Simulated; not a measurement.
# By hand: formation energy of PbI2 (CdI2 type, P-3m1) from the elements

We look at the formation energy of PbI2 (CdI2 type, P-3m1) from the elements. Reaction: Pb (fcc) + 2 I (Cmce) → PbI2 (CdI2 type). A negative value means that the right-hand side lies lower. The value is per atom of the solid.

PbI2 (CdI2 type, P-3m1), 3 atoms in the cell. Conventional cell: a = 4.559 Å, b = 4.559 Å, c = 6.973 Å, α = 90.00°, β = 90.00°, γ = 120.00°.

Setting: static, neutral cells (PAW) whose structures rest at the PBE+D3(BJ) level. The program runs with its default PAW set. Other levels take these structures. The lattices are those relaxed with PBE+D3(BJ), so at other levels the solids can be strained. Spin-orbit coupling is left out.

Total energies of the cells in eV, at zero smearing width. They compare only within one column; the weights balance every element.

| cell | atoms | weight | r2SCAN+D4 |
|---|---|---|---|
| Pb (fcc) | 1 | −2 | -11920.99146 |
| I (Cmce) | 4 | −1 | -30112.52910 |
| PbI2 (CdI2 type) | 3 | +2 | -26979.52612 |

r2SCAN+D4: − 2 × (-11920.99146) − (-30112.52910) + 2 × (-26979.52612) = -4.540 eV; dividing by 6 atoms gives -0.76 eV/atom.

What follows from the r2SCAN+D4 value: A formula unit of PbI2 has 3 atoms, so it forms with -0.7567 × 3 = -2.270 eV, or -219.0 kJ/mol at 96.485 kJ/mol per eV.
